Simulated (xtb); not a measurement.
xtb 6.7.1, GFN1-xTB: Ru(MeCp)2 triplet (C[c-]1cccc1.C[c-]1cccc1.[Ru+2]), charge 0, multiplicity 3, 27 atoms. The geometry is a generated start, not checked to be a minimum at this level.

```yaml
run_flags: --grad
method: GFN1-xTB
"--acc": 1 (default)
"--etemp (K)": 300 (default)
basis_functions: 86
valence_electrons: 70
```

```xyz
27

Ru     0.7271    -0.0633     0.0373
C     -2.0696    -1.9361    -0.2656
C     -0.6430    -1.8045     0.1866
C     -0.2067    -1.4376     1.4935
C      1.2055    -1.6063     1.5611
C      1.6509    -2.0740     0.2936
C      0.5134    -2.1895    -0.5545
H     -2.1551    -2.7231    -1.0128
H     -2.4393    -1.0112    -0.7099
H     -2.7104    -2.1827     0.5794
H     -0.8567    -1.2201     2.3322
H      1.8057    -1.5413     2.4592
H      2.6470    -2.4272     0.0649
H      0.5052    -2.6458    -1.5359
C     -1.7277     2.2617     0.0631
C     -0.3042     1.8853    -0.2388
C      0.2001     1.4398    -1.4957
C      1.6196     1.3655    -1.4103
C      2.0002     1.7611    -0.0983
C      0.8150     2.0742     0.6256
H     -1.7548     3.0801     0.7807
H     -2.2846     1.4262     0.4884
H     -2.2345     2.5767    -0.8475
H     -0.3837     1.3270    -2.4014
H      2.2928     1.1930    -2.2398
H      3.0124     1.9377     0.2407
H      0.7753     2.5345     1.6040
```

Charge 0 and multiplicity 3 are set for this test and not shown to be the ground state. GFN-xTB has no spin term: --uhf 2 sets the occupations alone.

One run each on 1 thread. Values of broydamp tried: 0.02, 0.05, 0.1, 0.2, 0.4 (default), 0.6, 0.8, 1.

Task: How does the count of SCC iterations change with broydamp, and where is it least?

Result: Fewest SCC iterations, within one of each other: 0.2 with 12, 0.4 (default) with 12. The count rises to 28 at 0.02. All converge to one solution.

```json
[
 {"broydamp": "0.02", "SCC iterations": "28", "end": "same solution"},
 {"broydamp": "0.05", "SCC iterations": "24", "end": "same solution"},
 {"broydamp": "0.1", "SCC iterations": "21", "end": "same solution"},
 {"broydamp": "0.2", "SCC iterations": "12", "end": "same solution"},
 {"broydamp": "0.4 (default)", "SCC iterations": "12", "end": "same solution"},
 {"broydamp": "0.6", "SCC iterations": "14", "end": "same solution"},
 {"broydamp": "0.8", "SCC iterations": "15", "end": "same solution"},
 {"broydamp": "1", "SCC iterations": "15", "end": "same solution"}
]
```
